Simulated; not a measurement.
Start of a relaxation of Rh3Ta (0 0 1) on silicon (0 0 1) (film strained to the substrate, faces as cut), prepared with a machine-learned potential:

```yaml
crystal:
  lattice:
    - [3.86787, 0.00000, 0.05236]
    - [0.00000, 3.86787, 0.04568]
    - [-0.30198, 1.30649, 25.49776]
  atoms:
    - { symbol: Si, position: [0.96630, 0.07680, 0.07248] }
    - { symbol: Si, position: [0.46507, 0.29312, 0.02772] }
    - { symbol: Si, position: [0.48789, 0.53322, 0.17899] }
    - { symbol: Si, position: [0.98357, 0.55792, 0.12520] }
    - { symbol: Si, position: [0.99964, 0.98507, 0.28629] }
    - { symbol: Si, position: [0.49699, 0.01004, 0.23255] }
    - { symbol: Si, position: [0.50257, 0.44235, 0.39380] }
    - { symbol: Si, position: [0.00316, 0.46252, 0.34002] }
    - { symbol: Si, position: [0.99432, 0.90627, 0.50168] }
    - { symbol: Si, position: [0.49796, 0.92165, 0.44763] }
    - { symbol: Si, position: [0.47016, 0.45516, 0.60652] }
    - { symbol: Si, position: [0.97297, 0.38529, 0.55453] }
    - { symbol: Ta, position: [0.46552, 0.39874, 0.74098] }
    - { symbol: Rh, position: [0.96805, 0.42775, 0.65798] }
    - { symbol: Rh, position: [0.46698, 0.92880, 0.66069] }
    - { symbol: Rh, position: [0.96509, 0.89919, 0.73808] }
    - { symbol: Ta, position: [0.46394, 0.33599, 0.89281] }
    - { symbol: Rh, position: [0.96497, 0.36729, 0.81689] }
    - { symbol: Rh, position: [0.46458, 0.86721, 0.81743] }
    - { symbol: Rh, position: [0.96326, 0.83312, 0.89633] }
    - { symbol: Rh, position: [0.96351, 0.29391, 0.97528] }
    - { symbol: Rh, position: [0.46352, 0.80024, 0.97608] }
```

Method: PBE (plane waves to 420 eV, PAW). No spin–orbit coupling; the runs are not spin-polarised. Its k-point mesh 8×8×1, Fermi–Dirac width 0.05 eV.

Held fixed: cell quantities a, b, gamma; free forces relaxed under 0.04 eV/Å.

**Question.** What does it relax into, and how much energy is released?

**Answer.** The energy falls by 0.323 eV, and the end has space group Pm.

```yaml
crystal:
  lattice:
    - [3.86792, 0.00005, 0.04900]
    - [-0.00032, 3.86751, 0.06997]
    - [-0.32448, 1.46622, 25.52537]
  atoms:
    - { symbol: Si, position: [0.97690, 0.17431, 0.07526] }
    - { symbol: Si, position: [0.47685, 0.19934, 0.02293] }
    - { symbol: Si, position: [0.47692, 0.62130, 0.18142] }
    - { symbol: Si, position: [0.97689, 0.64830, 0.12771] }
    - { symbol: Si, position: [0.97688, 0.06729, 0.28868] }
    - { symbol: Si, position: [0.47685, 0.09455, 0.23505] }
    - { symbol: Si, position: [0.47678, 0.51390, 0.39588] }
    - { symbol: Si, position: [0.97675, 0.54062, 0.34226] }
    - { symbol: Si, position: [0.97691, 0.96023, 0.50318] }
    - { symbol: Si, position: [0.47688, 0.98710, 0.44949] }
    - { symbol: Si, position: [0.47673, 0.40671, 0.60798] }
    - { symbol: Si, position: [0.97671, 0.43406, 0.55564] }
    - { symbol: Ta, position: [0.47678, 0.34080, 0.74046] }
    - { symbol: Rh, position: [0.97674, 0.38110, 0.65972] }
    - { symbol: Rh, position: [0.47674, 0.87911, 0.66373] }
    - { symbol: Rh, position: [0.97678, 0.84251, 0.73702] }
    - { symbol: Ta, position: [0.47681, 0.26592, 0.89044] }
    - { symbol: Rh, position: [0.97680, 0.30340, 0.81546] }
    - { symbol: Rh, position: [0.47679, 0.80340, 0.81543] }
    - { symbol: Rh, position: [0.97682, 0.76440, 0.89388] }
    - { symbol: Rh, position: [0.97682, 0.22575, 0.97119] }
    - { symbol: Rh, position: [0.47684, 0.72756, 0.96716] }
```
